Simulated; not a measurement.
Adsorption energy and surface dipole of Cl on the 1x1 (100) surface of monoclinic ZrO2 (cut with top plane 2 O), one in a 1x1 cell, started at the site 'hollow O-O-O over O at depth 6.9 Å', worked from the runs' numbers; total energies count from the potentials' own zero.

Host crystal: monoclinic ZrO2, with a band gap (PBE, scalar-relativistic without spin-orbit coupling).

Level of theory: PBE (plane waves to 420 eV, PAW).

Set-up: 25 atoms, 9.4 Å thick at the start under the adsorbate (thin: gaps and levels are the slab's own); mesh 4x4x1; 0.01 eV smearing; dipole correction on; 12 atoms held, the rest relaxed; no symmetry held; spin-polarised, ending with about 1.0 μB a cell; orders that need a larger cell were not tried, no spin-orbit, no U, no dispersion correction. At the end it is bonded to Zr. In PBE it is, or lies within 0.03 eV of, the lowest of the starts that converged.

```
quantity                                                            value
----------------------------------------------------------  -------------
slab with the adsorbate                                     -43666.665 eV
clean slab, same cell and mesh                              -42587.328 eV
reference, ½ Cl2(g)                                          -1079.444 eV
area of the cell                                                 28.19 Å²
change of the step from the bottom to the top vacuum level       0.433 eV
```

Q: What is the adsorption energy against this reference?

A: E(slab + adsorbate) − E(slab) − E(reference) = 0.11 eV, so in this state the adsorbate is less stable than in the reference, at a coverage of 3.55 a nm².

Q: What dipole does adsorption add to the slab along the outward normal (Helmholtz relation, ε₀ = 0.005526 e/(V·Å))?

A: p = −ε₀·A·ΔV = -0.068 e·Å = -0.32 D; its negative end points to the vacuum, which raises the vacuum level.
